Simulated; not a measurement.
```
Pd
1.0
    2.79001     0.00000     0.00000
   -1.39501     2.41622     0.00000
    0.00000     0.00000    18.26192
Pd
8
Direct
  0.00000   0.00000   0.00052
  0.33333   0.66667   0.12581
  0.66667   0.33333   0.25040
  0.00000   0.00000   0.37513
  0.33333   0.66667   0.49987
  0.66667   0.33333   0.62460
  0.00000   0.00000   0.74919
  0.33333   0.66667   0.87448
```

Computed with PBE (plane waves to 420 eV, PAW). Scalar-relativistic, without spin–orbit coupling. Its k-point mesh 27×27×6, Fermi–Dirac width 0.1 eV.

**Question.** This stack holds a planar fault. Which, and at what energy?

**Answer.** 1 × intrinsic fault in 3C of Pd, layers hcccccch; about 140 mJ/m² each.
